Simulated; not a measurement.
An H-capped Ge nanowire along [110], 8 atoms a period besides the caps, off equilibrium:

```
CELL_PARAMETERS angstrom
     18.00000     0.00000     0.00000
      0.00000    20.00000     0.00000
      0.00000     0.00000     4.07294
ATOMIC_POSITIONS crystal
  Ge 0.38686 0.46400 0.00000
  Ge 0.38686 0.53600 0.50000
  Ge 0.50000 0.32000 0.50000
  Ge 0.50000 0.39200 0.00000
  Ge 0.50000 0.60800 0.50000
  Ge 0.50000 0.68000 0.00000
  Ge 0.61314 0.46400 0.00000
  Ge 0.61314 0.53600 0.50000
  H  0.31701 0.41954 0.00000
  H  0.31701 0.58046 0.50000
  H  0.43014 0.27554 0.50000
  H  0.56986 0.27554 0.50000
  H  0.43014 0.72446 0.00000
  H  0.56986 0.72446 0.00000
  H  0.68299 0.41954 0.00000
  H  0.68299 0.58046 0.50000
```

Calculation: PBE (plane waves to 420 eV, PAW). Mesh 1×1×8. No spin polarisation. Isolated but for its images some 11 Å away. An idealised model, cut from the bulk lattice. Values not marked SOC lack spin–orbit coupling. Fermi–Dirac width 0.02 eV.

**Question.** What forces act on the atoms (eV/Å, in the order given)?

**Answer.** 
```
atom      Fx      Fy     Fz
----  ------  ------  -----
Ge1    0.429   0.389  0.000
Ge2    0.429  -0.389  0.000
Ge3    0.000   0.587  0.000
Ge4    0.000  -0.110  0.000
Ge5    0.000   0.110  0.000
Ge6    0.000  -0.587  0.000
Ge7   -0.429   0.389  0.000
Ge8   -0.429  -0.389  0.000
H9    -0.174  -0.153  0.000
H10   -0.174   0.153  0.000
H11   -0.068  -0.114  0.000
H12    0.068  -0.114  0.000
H13   -0.068   0.114  0.000
H14    0.068   0.114  0.000
H15    0.174  -0.153  0.000
H16    0.174   0.153  0.000
```
